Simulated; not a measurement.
# CsPbCl3, response to strain

The parent structure is CsPbCl3 in the cubic perovskite structure (space group Pm-3m, No. 221; a = 5.619 Å). Axes: x, y, z lie along the cube axes.

Strains are applied to the cell and any free atomic positions relax.

All numbers come from PBEsol (PAW; 420 eV plane waves; no SOC).

Notes on the quantities. energy relative to the base: free energy F.

```json
[
 {"change": "base", "volume per atom": "35.48 Å³", "energy relative to the base": "0 meV/atom", "band gap": "1.83 eV"},
 {"change": "tensor shear ε_xy = +1.33 %", "volume per atom": "35.47 Å³", "energy relative to the base": "?", "band gap": "1.78 eV"},
 {"change": "tensor shear ε_xy = +1.00 %", "volume per atom": "35.47 Å³", "energy relative to the base": "+0.2 meV/atom", "band gap": "1.79 eV"},
 {"change": "tensor shear ε_xy = +1.67 %", "volume per atom": "35.47 Å³", "energy relative to the base": "+0.6 meV/atom", "band gap": "1.77 eV"},
 {"change": "tensor shear ε_xy = +2.00 %", "volume per atom": "35.46 Å³", "energy relative to the base": "+0.8 meV/atom", "band gap": "1.75 eV"},
 {"change": "tensor shear ε_xy = +0.67 %", "volume per atom": "35.48 Å³", "energy relative to the base": "+0.1 meV/atom", "band gap": "1.81 eV"},
 {"change": "tensor shear ε_xy = +0.33 %", "volume per atom": "35.48 Å³", "energy relative to the base": "0.0 meV/atom", "band gap": "?"}
]
```

Problem. What belongs in the blanks?

Solution. 
- tensor shear ε_xy = +1.33 %, energy relative to the base: +0.4 meV/atom
- tensor shear ε_xy = +0.33 %, band gap: 1.82 eV

Spin-orbit coupling, missing from the scalar runs, can matter with Pb. Stability against distortions was not tested. Many cubic perovskites are stable only at high temperature; tilts and polar distortions were not tested. This is not the structure that CsPbCl3 has at room temperature and ambient pressure.
